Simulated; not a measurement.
Take YN in the rock salt structure (space group Fm-3m, No. 225; a = 4.8957 Å) as the base. Axes: x, y, z lie along the cube axes.

Level of theory: Kohn–Sham DFT with the r2SCAN functional, run with PAW and 500 eV plane waves, no spin-orbit coupling.

For the base:

- Band gap: 0.58 eV
- Valence-band top at Γ: 0.00, 0.00, 0.00 eV
- Smallest direct gap: 0.98 eV

Perturbation: tensor shear ε_yz = −1.53 % (engineering shear γ = -0.0306); the atoms relax in the strained cell.

**Question.** Predict the new energy relative to the base.

**Answer.** The energy goes up by 5.6 meV/atom.

**Question.** What does the calculation give for the band gap after the change?

**Answer.** The band gap falls by 0.08 eV to 0.50 eV.

**Question.** Predict the new valence-band top at Γ.

**Answer.** The valence-band top at Γ (three highest levels, from the VBM) goes from 0.00, 0.00, 0.00 eV to 0.00, -0.08, -0.14 eV.

**Question.** How does this affect the smallest direct gap?

**Answer.** The smallest direct gap decreases by 0.10 eV, from 0.98 eV to 0.88 eV.

Stability against distortions was not tested.
